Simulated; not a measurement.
# Worked sum: energy of one form of C over another

Subject: the energy of one form of C over another. The value is E(A) − E(B), in meV per atom.

A: C (R-3c), 12 atoms in the cell; this is a structure built by hand that this text hasn't matched to a measured one.
```
CELL_PARAMETERS angstrom
      0.00000     0.00000     4.19441
     -4.66147    -2.69130    -1.39814
      4.66147    -2.69130    -1.39814
ATOMIC_POSITIONS crystal
  C  0.72516 0.14196 0.28544
  C  0.27484 0.85804 0.71456
  C  0.58320 0.14348 0.85804
  C  0.41680 0.85652 0.14196
  C  0.43972 0.71456 0.85652
  C  0.56028 0.28544 0.14348
  C  0.08320 0.85805 0.14350
  C  0.91680 0.14195 0.85650
  C  0.22516 0.28545 0.14195
  C  0.77484 0.71455 0.85805
  C  0.93970 0.85650 0.71455
  C  0.06030 0.14350 0.28545
```

B: C (graphite, P6₃/mmc), 4 atoms in the cell. Conventional cell: a = 2.4650 Å, b = 2.4650 Å, c = 6.7411 Å, α = 90.00°, β = 90.00°, γ = 120.00°.

The program with PAW potentials; structures come from PBE+D3(BJ) relaxations, nuclei static, no net charge. The program runs with its PAW set soft_1. Other levels take these structures. The lattices are those relaxed with PBE+D3(BJ), so at other levels the solids can be strained, which adds to the spread. Space groups of crystals are read within 0.01 Å. No phonons were computed, so the higher form may be unstable once its symmetry is let go.

Total energies of the cells in eV, at zero smearing width. They compare only within one column; the weights balance every element.

| cell | atoms | weight | r2SCAN+D4 | PBEsol |
|---|---|---|---|---|
| A: C (R-3c) | 12 | +1 | -3006.21563 | -2946.61944 |
| B: C (graphite) | 4 | −3 | -1006.95900 | -986.75990 |

r2SCAN+D4: (-3006.21563) − 3 × (-1006.95900) = 14.661 eV; dividing by 12 atoms gives 1222 meV/atom.

PBEsol: (-2946.61944) − 3 × (-986.75990) = 13.660 eV; dividing by 12 atoms gives 1138 meV/atom.

What follows from the r2SCAN+D4 value: Against the thermal energy at 300 K, k_BT = 25.9 meV, the difference of 1221.8 meV per atom is 47 k_BT. To turn the order at 1000 K, where k_BT = 86.2 meV, the higher one would need 14 k_B per atom more entropy.
